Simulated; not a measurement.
Worked example: self-consistent single point of a (110) slab of Ta (cut from a parent of space group no. 229; 4 atoms in the cell) in the unnamed code.

Method: PBE (plane waves, PAW; the unnamed code).

```
CELL_PARAMETERS angstrom
      2.87217     0.00000     0.00000
     -3.82956     2.70791     0.00000
      0.00000     0.00000    21.03530
ATOMIC_POSITIONS crystal
  Ta 0.00000 0.00000 0.33277
  Ta 0.00000 0.50000 0.44426
  Ta 0.00000 0.00000 0.55574
  Ta 0.00000 0.50000 0.66723
```

Reference input (self-consistent single point, DFT, PBE, plane waves, default PAW files): basis.ecutwfc = 420 eV; kpoints.mp_grid.grid = 13 13 1; hamiltonian.xc = pbe; hamiltonian.pseudopotentials = {kind: paw} (the program's default PAW files); scf.occupations.method = gaussian; scf.occupations.width = 0.1 eV. This run's input differs from it in these lines:

Unnamed-code input:
```diff
@@ -14,3 +14,3 @@
 kpoints:
-  mp_grid: { grid: [13, 13, 1] }
+  mp_grid: { grid: [9, 9, 1] }
 hamiltonian:
```

The program printed (abridged):

```
SCF iter   1: F=—  HF=-39726.693160 eV  |F-HF|=—  |Δ(HF+E_count)|=         —  Δρ=6.40e-3  dr2=1.27e0  ethr=1.77e-3  ⟨swp⟩=6.8  Hψ=3788  notcnv=0
all-band conjugate gradients solve this SCF's bands
preconditioner: auto → LDOS
SCF iter   2: F=—  HF=-39726.653199 eV  |F-HF|=—  |Δ(HF+E_count)|=   4.00e-2  Δρ=2.12e-3  dr2=3.46e-2  ethr=1.77e-3  ⟨swp⟩=1.4  Hψ=1016  notcnv=0  defer=3
   [... lines left out ...]
SCF iter   5: F=—  HF=-39726.652250 eV  |F-HF|=—  |Δ(HF+E_count)|=   1.15e-5  Δρ=6.00e-5  dr2=1.64e-5  ethr=2.27e-7  ⟨swp⟩=3.4  Hψ=1430  notcnv=0  defer=14
SCF iter   6: F=—  HF=-39726.652249 eV  |F-HF|=—  |Δ(HF+E_count)|=   1.28e-6  Δρ=2.24e-5  dr2=7.39e-7  ethr=3.15e-8  ⟨swp⟩=2.3  Hψ=1153  notcnv=0  defer=12
SCF iter   7: F=—  HF=-39726.652250 eV  |F-HF|=—  |Δ(HF+E_count)|=   6.23e-7  Δρ=6.93e-6  dr2=1.07e-7  ethr=1.92e-10  ⟨swp⟩=11.8  Hψ=4232  notcnv=0
SCF iter   8: F=-39726.652250 eV  HF=-39726.652250 eV  |F-HF|=2.34e-9  |Δ(HF+E_count)|=   6.72e-8  Δρ=1.53e-6  dr2=5.03e-9  ethr=1.92e-10  ⟨swp⟩=5.1  Hψ=2640  notcnv=0
SCF 1 converged in 8 iterations: F = -39726.652250 eV  dr2 = 5.03e-9
Free energy (F): -39726.652250 eV
Internal energy: -39726.618914 eV  (E = F + TS)
E sigma→0 (E₀):  -39726.635582 eV
Entropy (-TS):   -0.033336 eV (-8.334 meV/atom)
Fermi energy:    5.731536 eV
--- Forces (eV/Å), atoms counted from 1 ---
  atom   1  Ta     0.00000000     0.00000000     0.46331941
  atom   2  Ta     0.00000000     0.00000000    -0.32108650
  atom   3  Ta    -0.00000000    -0.00000000     0.32108650
  atom   4  Ta    -0.00000000    -0.00000000    -0.46331941
--- Stress (GPa, compression-positive) ---
       -4.054043       0.178640       0.000000
        0.178640      -3.927726      -0.000000
        0.000000      -0.000000      -2.454484
  P = ⅓ Tr σ = -3.4788 GPa (-34.788 kbar)
  The stress holds the Pulay correction. Without it, at fixed plane waves, as pw.x and ABINIT print it: P = -3.5023 GPa
```

The run converged in 8 iterations. Against the reference run the free energy rises by 6.5 meV/atom and the largest force goes from 0.524 to 0.463 eV/Å.

The starting cell has typed, rounded lattice constants, without a prior relaxation at this level. The slab is cut from that crystal, and its faces are unrelaxed. Its lattice was rescaled by up to half a per cent. Spin-orbit coupling is off. Spin polarisation is off.
